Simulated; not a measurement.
## (CdTe)n/(HgTe)m (111) superlattices, zinc blende type

Atoms and period relaxed at a fixed in-plane lattice; gaps on the mesh and listed points. Materials are held in the type named, stable or not.

The numbers are results of PBE (plane waves to 420 eV, PAW), not measurements. No spin–orbit coupling; with elements this heavy it can move edges by tenths of an eV.

| n/m | in-plane lattice | period (Å) | PBE gap (eV) |
|---|---|---|---|
| (1) 2/7 | CdTe | ? | 0.00 |
| (2) 4/2 | CdTe | 22.99 | 0.00 |
| (3) 4/5 | CdTe | 34.55 | 0.00 |
| (4) 4/5 | InSb | 34.48 | 0.00 |

Task: Some entries are withheld; supply them.

Result: 
- (1) 2/7, period (Å): 34.61
